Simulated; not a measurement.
Start of a relaxation of zinc blende AlAs, (110) cell, strained to HgS (held in plane at the lattice of HgS):

```xyz
4
Lattice="4.2375 0.0000 0.0000 0.0000 5.9900 0.0000 0.0000 0.0000 3.9019" Properties=species:S:1:pos:R:3 pbc="T T T"
Al     0.0000     0.0000     0.0000
As     2.1187     1.4975     0.0000
Al     2.1187     2.9950     1.9509
As     0.0000     4.4925     1.9509
```

All values below come from PBE (plane waves to 420 eV, PAW). Spin–orbit coupling is left out. Its k-point mesh 7×5×8, Fermi–Dirac width 0.01 eV.

Held fixed: cell quantities a, b, angles; free forces relaxed under 0.01 eV/Å.

**Question.** What does it relax into, and how much energy is released?

**Answer.** The energy falls by 0.033 eV, and the end has space group Imm2, which the start had and the run cannot lower.

```xyz
4
Lattice="4.2375 0.0000 0.0000 0.0000 5.9900 0.0000 0.0000 0.0000 3.9648" Properties=species:S:1:pos:R:3 pbc="T T T"
Al     0.0000     0.0209     0.0000
As     2.1187     1.4766     0.0000
Al     2.1187     3.0159     1.9824
As     0.0000     4.4716     1.9824
```
